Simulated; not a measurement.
## CsPbCl3: response to strain

Base system: CsPbCl3 in the cubic perovskite structure (space group Pm-3m, No. 221; a = 5.736 Å). Axes: x, y, z lie along the cube axes.

Strains are applied to the cell and any free atomic positions relax; under biaxial strain the out-of-plane vector relaxes too.

All numbers come from an electronic-structure code, PBE, PAW, cutoff 420 eV, no spin-orbit coupling, earlier PAW set.

Notes on the quantities. pressure: mean of the normal stresses, compression positive.

| variant | gap character | out-of-plane strain | pressure |
|---|---|---|---|
| base | – | – | 0.00 GPa |
| biaxial strain −4.69 %, plane normal [001], relaxed out of plane | direct at A | +1.78 % | 2.32 GPa |
| biaxial strain −4.77 %, plane normal [110], relaxed out of plane | direct at T | +4.47 % | 1.43 GPa |
| biaxial strain −0.53 %, plane normal [111], relaxed out of plane | direct at T | ___ | ___ |
| uniaxial strain ε_zz = +1.05 % | direct at A | – | -0.22 GPa |

Question: Complete the table.

Answer: 
- biaxial strain −0.53 %, plane normal [111], relaxed out of plane, out-of-plane strain: +0.68 %
- biaxial strain −0.53 %, plane normal [111], relaxed out of plane, pressure: 0.08 GPa

Spin-orbit coupling, missing from the scalar runs, can matter with Pb. Stability against distortions was not tested. Many cubic perovskites are stable only at high temperature; tilts and polar distortions were not tested. This is not the structure that CsPbCl3 has at room temperature and ambient pressure. k-point labels follow each cell's own Brillouin zone.
